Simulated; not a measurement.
Run on CuZn (P1, 2 atoms in the cell): relaxation of cell and atoms.

Method: LDA (PW92), harder PAW files (source: dft) made with PBE (plane waves).

```xyz
2
Lattice="2.9500 0.0000 0.0000 0.0000 2.9500 0.0000 0.0000 0.0000 2.9500" Properties=species:S:1:pos:R:3 pbc="T T T"
Zn     1.4556     1.4700     1.4314
Cu     0.0194     0.0050     0.0436
```

Reference input (self-consistent single point, DFT, PBE, plane waves, harder PAW files (source: dft)): basis.ecutwfc = 700 eV; kpoints.mp_grid.grid = 8 8 8; hamiltonian.xc = pbe; hamiltonian.pseudopotentials = {kind: paw, source: dft}; scf.occupations.method = methfessel_paxton; scf.occupations.width = 0.136 eV. This run's input differs from it in these lines:

Input:
```diff
@@ -13,3 +13,3 @@
 hamiltonian:
-  xc: pbe
+  xc: lda
   pseudopotentials: { kind: paw, source: dft }
@@ -17,2 +17,4 @@
   occupations: { method: methfessel_paxton, width: 0.136 }
+relax:
+  cell: {}
 output:
```

Log, with long lists cut:

```
   [... SCF lines of the steps left out ...]
relax step   1: F+E_penalty+E_count = -13966.18294856 eV  Δ(F+E_penalty+E_count) = +0.000e0 eV  max|allowed force component| = 3.354e-1 eV/Å  Δτ_max = 0.0000 Å  P = -9.545 GPa  Ω = 25.672 Å³  (9 SCF iters, dr2 threshold 1.00e-7 eV, accepted)
relax step   2: F+E_penalty+E_count = -13966.25069718 eV  Δ(F+E_penalty+E_count) = -6.775e-2 eV  max|allowed force component| = 2.574e-1 eV/Å  Δτ_max = 0.0187 Å  P = -3.902 GPa  Ω = 24.391 Å³  energy of the carried Pulay correction = +4.021e-4 eV  [...]
   [... lines left out ...]
relax step  11: F+E_penalty+E_count = -13966.27129814 eV  Δ(F+E_penalty+E_count) = -1.952e-5 eV  max|allowed force component| = 2.506e-5 eV/Å  Δτ_max = 0.0000 Å  P = -0.009 GPa  Ω = 23.650 Å³  energy of the carried Pulay correction = +6.442e-4 eV  [...]
relax step  12: F+E_penalty+E_count = -13966.27081354 eV  Δ(F+E_penalty+E_count) = +4.846e-4 eV  max|allowed force component| = 2.509e-5 eV/Å  Δτ_max = 0.0000 Å  P = -0.025 GPa  Ω = 23.650 Å³  stress off target by 3.07e-2 GPa  SCF on the basis [...]
basis re-selected at this cell: Δ(F+E_penalty+E_count) = +4.846e-4 eV, ΔP = -0.016 GPa vs the last step
Stability not checked (fill_not_monotonic)
Free energy (F): -13966.270814 eV
Internal energy: -13966.270033 eV  (E = F + TS)
E sigma→0 (E₀):  -13966.270618 eV
Entropy (-TS):   -0.000780 eV (-0.390 meV/atom)
Fermi energy:    17.433419 eV
--- Forces (eV/Å), atoms counted from 1 ---
  atom   1  Zn    -0.00002509    -0.00000745    -0.00000581
   [... lines left out ...]
  cell:  # Å, volume = 23.6503 Å³
   [... lines left out ...]
    - [2.9102190090092384, -1.1485604805538746e-5, -2.2967533308299776e-6]
    - [-1.1485604805538746e-5, 2.910777957396849, -5.516935910325255e-7]
    - [-2.2967533308299776e-6, -5.516935910325255e-7, 2.791916885585133]
  atoms:
    - { symbol: Zn, position: [0.5000007492070484, 0.5000002226479003, 0.5000001952392139] }
    - { symbol: Cu, position: [-7.492070484174934e-7, -2.2264790046699592e-7, -1.9523921399865166e-7] }
```

The run converged. 

Summary of the result:
* **Free energy E − TS (on the zero of these files)**: -13966.2708 eV
* **Fermi level (on the code's own zero)**: 17.43 eV
* **Pressure**: -0.02 GPa
* **Final cell**: a = 2.9102 Å, b = 2.9108 Å, c = 2.7919 Å, α = β = γ = 90.00°
* **Final volume per atom**: 11.83 Å³
* **Relaxation steps**: 12

The starting cell has typed, rounded lattice constants, without a prior relaxation at this level. Its atoms were displaced at random from the sites of space group no. 221. That structure is ordered CuZn (B2, CsCl type), which is cubic, yet the relaxed cell is tetragonal, with c shorter than a and b. CuZn is soft against this shear, and only one k-mesh (8 × 8 × 8) and one smearing width were run, so the distortion may be an artefact of them and shouldn't be read as the alloy's true shape. Spin polarisation is off. The program's pressure includes its estimate of the finite-basis (Pulay) stress.

Cost on one core of a shared machine: roughly 4 min.
